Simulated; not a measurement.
Start of a relaxation of (MgO)1/(TiN)1 rock salt (001) superlattice on MgO:

```xyz
4
Lattice="3.0078 0.0000 0.0000 0.0000 3.0078 0.0000 0.0000 0.0000 4.2536" Properties=species:S:1:pos:R:3 pbc="T T T"
Mg     0.0000     0.0000     0.0000
O      1.5039     1.5039     0.0000
Ti     1.5039     1.5039     2.1268
N      0.0000     0.0000     2.1268
```

All values below come from PBE (plane waves to 420 eV, PAW). Scalar-relativistic, without spin–orbit coupling; the runs are not spin-polarised. Its k-point mesh 12×12×9, Fermi–Dirac width 0.05 eV.

Held fixed: cell quantities a, b, angles; free forces relaxed under 0.02 eV/Å.

**Question.** What does it relax into, and how much energy is released?

**Answer.** The energy falls by 0.018 eV, and the end has space group P4/mmm, which the start had and the run cannot lower.

```xyz
4
Lattice="3.0078 0.0000 0.0000 0.0000 3.0078 0.0000 0.0000 0.0000 4.3449" Properties=species:S:1:pos:R:3 pbc="T T T"
Mg     0.0000     0.0000     0.0000
O      1.5039     1.5039     0.0000
Ti     1.5039     1.5039     2.1725
N      0.0000     0.0000     2.1725
```
